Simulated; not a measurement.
Take Tl in the hcp (Mg type) structure (space group P6_3/mmc, No. 194; relaxed with 0.1 eV smearing) as the base.

```xyz
2
Lattice="3.4761 0.0000 0.0000 -1.7380 3.0104 0.0000 0.0000 0.0000 5.4715" Properties=species:S:1:pos:R:3 pbc="T T T"
Tl     1.7380     1.0035     4.1036
Tl     0.0000     2.0069     1.3679
```

Cartesian axes are those of the cell as printed.

Calculations: unnamed code, PBEsol, PAW, cutoff 420 eV, scalar-relativistic without spin-orbit coupling.

Now apply this change: the cell is stretched by 2.00 % along x with no lateral relaxation; the atoms relax in the strained cell.

**Question.** Predict the stress tensor and what it implies for the stiffness.

**Answer.** Stress of the strained cell less that of the base (GPa, compression positive):
```
   -0.7     0.0     0.0
    0.0    -0.6     0.0
    0.0     0.0    -0.6
```

Then −Δσ_ii/ε with ε = 0.0200 gives secant stiffness values (nonlinear terms included at this strain): C11 ≈ 36 GPa, C12 ≈ 32 GPa and C13 ≈ 28 GPa.

Stability against distortions was not tested.
